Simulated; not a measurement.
Surface energy of the (31-43) surface of hcp Zr in its 1x1 cell, outermost plane spacing 0.12 Å in the ideal cut, worked from total energies, which count from the potentials' own zero.

All values below come from PBE (plane waves to 420 eV, PAW).

Slab: 30 atoms, 10.0 Å thick at the start (thin: gaps and levels are the slab's own); k 6x4x1, smearing 0.1 eV, dipole-corrected; all atoms relaxed; start symmetry kept, larger cells not searched; no spin, no spin-orbit, no U.

```csv
quantity,value
"slab, Zr30",-125501.1099 eV
"bulk cell, Zr2, on the slab's in-plane mesh",-8367.6709 eV
area of one face,66.089 Å²
```

What surface energy follows, as the mean over the slab's two faces?

the slab holds N = 15 bulk cells, so E(slab) − N·E(bulk) = 13.954 eV. Divided by 2A = 132.18 Å² this is 105.6 meV/Å², and with 1 eV/Å² = 16.02 J/m², γ = 1.69 J/m².
